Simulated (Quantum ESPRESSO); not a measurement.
Variants of one calculation on Al2CuIr (Cmme, 8 atoms in the cell)

```
Al2CuIr
1.0
    2.53484    -4.02790     0.00000
    2.53484     4.02790     0.00000
    0.00000     0.00000     5.20305
Al Cu Ir
4 2 2
Cartesian
  1.26742   0.00000   2.60153
  3.80227   0.00000   2.60153
  2.53484  -2.01395   0.89430
  2.53484   2.01395   4.30875
  1.26742   0.00000   0.00000
  3.80227   0.00000   0.00000
  2.53484   2.01395   1.66279
  2.53484  -2.01395   3.54026
```

Base run A: Quantum ESPRESSO with LDA (PZ), GBRV 1.5 ultrasoft (LDA) pseudopotentials, self-consistent single point.

Its settings: ecutwfc = 50 Ry; ecutrho = 400 Ry; occupations = smearing; smearing = marzari-vanderbilt; degauss = 0.0099958 Ry; potentials = {Al: al_lda_v1.uspp.F.UPF, Cu: cu_lda_v1.2.uspp.F.UPF, Ir: ir_lda_v1.2.uspp.F.UPF}; K_POINTS = automatic 4 4 4 1 1 1; conv_thr = 1e-10 Ry.

The starting cell comes from a database of computed structures (which also holds hypothetical and non-ambient phases and stackings), without a prior relaxation at this level. Spin polarisation is off. In the base run, with a pressure of about -5 GPa the cell is away from its equilibrium volume at this level.

ΔF is the free energy per atom less that of run A. 

Run A gave: pressure (GPa) -5.36; largest force (eV/Å) 0.065.

Runs:
- B: ecutwfc: 50 Ry → 75 Ry; ecutrho: 400 Ry → 600 Ry
- C: ecutrho: 400 Ry → 100 Ry
- D: degauss: 0.0099958 Ry → 0.000146997 Ry
- E: degauss: 0.0099958 Ry → 0.02205 Ry
- F: lattice scaled by 0.985; ecutwfc: 50 Ry → 30 Ry; ecutrho: 400 Ry → 240 Ry
- G: mixing_beta: default → 0.5; mixing_mode: default → plain
- H: occupations: smearing → tetrahedra_opt; smearing: marzari-vanderbilt → default; degauss: 0.0099958 Ry → default
- I: diago_david_ndim: default → 3

Question: What does run H change against A?

Answer: The free energy is nearly the same (within 1 meV/atom), the pressure goes from -5.36 to -5.50 GPa and the largest force goes from 0.065 to 0.085 eV/Å. Quantum ESPRESSO advises against forces and stresses with tetrahedra, and on this coarse k-mesh the forces also depend on the smearing (run D), so the change in force is numerical.

Question: What does run F change against A?

Answer: The free energy rises by 274 meV/atom, the pressure goes from -5.36 to -23.86 GPa and the largest force goes from 0.065 to 0.077 eV/Å. The fall in pressure is an artefact of the low cutoff (Pulay stress): compressing the cell would by itself raise the pressure. The rise in energy also comes mainly from the low cutoff: from a negative pressure, compression at first lowers the energy.

```
run  ΔF (meV/atom)  pressure (GPa)  largest force (eV/Å)
---  -------------  --------------  --------------------
A             0.00           -5.36                 0.065
B            -13.6           -5.14                 0.066
C             -6.5           -4.82                 0.064
D             0.22           -5.31                 0.134
E            -0.60           -5.37                 0.067
F            274.0          -23.86                 0.077
G             0.00           -5.36                 0.065
H             0.94           -5.50                 0.085
I             0.00           -5.35                 0.065
```
